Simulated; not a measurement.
## BN: band gap against strain

BN (zinc blende, F-43m, 5.953 Å³/atom at rest) under an equal strain ε in the (001) plane with the normal axis free, as in a coherent film. PBE in a plane-wave DFT program (PAW, default set), 420 eV, 16×16×16 Γ-centred mesh, Fermi-Dirac smearing 0.05 eV; ions are relaxed within the symmetry of each cell. Gaps are the smallest over the k-mesh and a band path, without spin-orbit coupling; in all rows the valence edge lies at Γ and the conduction edge at about 1.7 Å⁻¹ from Γ.

Here s stands for strain and Eg for gap.

```
strain (%)  gap (eV)
----------  --------
0.00            4.46
0.50            4.33
1.00            4.20
1.50            4.07
3.00               ?
```

Taking a straight line for Eg over the 4 complete rows: Means: s 0.75000, Eg 4.265. About the means, the sum of products is -0.32500 and the sum of squares of s is 1.2500; the slope is their ratio. Least squares gives Eg = 4.460 - 0.2600·s. Residuals (row less fit): 0.000, 0.000, 0.000, 0.000; standard error 0.000 (degrees of freedom: 2). Over these rows the gap moves by -26 ± 0.3 eV per unit strain.

Question: What does the fit predict for Eg at s = 3.00, and how far is the calculated value from it?

Answer: Eg = 4.460 - 0.2600 × 3.0 = 3.680 eV. The calculation gives 3.71 eV, 0.030 eV above the prediction (4.0 % of the range of Eg in the table). The row lies outside the fitted rows, so this is an extrapolation. The fitted rows scatter only by rounding.

One order more, fitted to all 7 runs of the series, follows each within 0.01, so the miss is the next term of a smooth law. Rows are the converged runs of the series near zero and its far end; series whose fitted rows scatter by over a few per cent of the range, as at a crossing or softening among them, aren't shown in this form. Most that stay on the fit to the last digits aren't either.
